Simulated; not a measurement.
The slab is C(111) 1x1 surface, 12 top atoms, 3 bilayers, bottom bilayer H-capped and fixed, every top atom capped by H; cell 7.5 x 8.7 Å; two neighbouring H replaced by NH2; about 5 Å thick over the host's atoms, 36 atoms held. The numbers are results of PBE-D3(BJ) (plane waves to 420 eV, PAW), not measurements. Sampling: 2x1x1 k points. The slab states were run without spin polarisation. Slab thickness, cell and mesh are as stated and are not converged limits. Energies are static: no zero-point or thermal part. Each state was relaxed from one prepared geometry.

One NH3 a cell is brought to the surface left by an earlier step (B2H6 exchanges a ligand with a surface N-H group and H2 forms), after H2 has left. Relaxed result near the molecule:

```
atom    x (Å)  y (Å)   z (Å)
-----  ------  -----  ------
C(15)  -0.008  4.353   6.706
C(16)   1.254  6.545   6.704
H(29)  -0.046  4.336   7.800
H(30)   1.243  6.588   7.803
C(47)   2.514  4.377   6.782
H(61)  -3.753  6.573   7.804
H(76)  -2.519  8.694   7.811
C(79)  -1.258  6.532   6.693
H(92)  -2.415  4.360   7.797
H(93)  -1.260  6.535   7.797
N(94)   2.660  4.446   8.258
H(96)   3.635  4.263   8.465
N(97)   1.159  2.154   8.248
H(98)   2.092  2.162   8.651
H(99)   0.721  1.288   8.561
B(a0)   2.020  4.693   9.497
B(a1)   0.427  5.190  10.121
H(a2)   0.813  4.031   9.718
H(a3)   1.364  5.946   9.700
H(a5)   2.746  4.547  10.447
H(a6)  -0.556  5.448   9.487
H(a7)   0.410  5.223  11.318
N(b0)  -2.976  7.256  10.337
H(b1)  -2.054  6.811  10.333
H(b2)  -2.965  7.916  11.116
H(b3)  -3.633  6.518  10.603
```

Task: What is the adsorption energy against the free NH3 and the slab before, and how much of it is dispersion?

Result: -0.28 eV (negative: bound); the D3 term gives -0.17 eV of it. Its closest contacts to the rest of the cell: H(b1)...H(a6) 2.20 Å, H(b3)...H(a5) 2.30 Å, H(b1)...H(93) 2.67 Å.
